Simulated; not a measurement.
The complex Al vacancy + Sn on the Al site in fcc Al (the Al site; Al 2.86 Å away) and its isolated parts, neutral cells.

The numbers are results of PBE, PAW (plane waves to 420 eV), not measurements. Details: 108-site cell; 4×4×4 shifted k-points; no spin–orbit coupling; energies good to tenths of an eV; the relaxation kept the symmetry of the starting site.

| defect | charge | E_f, elements as references (eV) |
|---|---|---|
| Al vacancy | 0 | 0.58 |
| Sn on the Al site | 0 | 0.84 |

**Question.** Is the complex bound, and by how much?

**Answer.** The complex has E_f = 1.16 eV: 0.58 + 0.84 − (1.16) = 0.26 eV, bound.
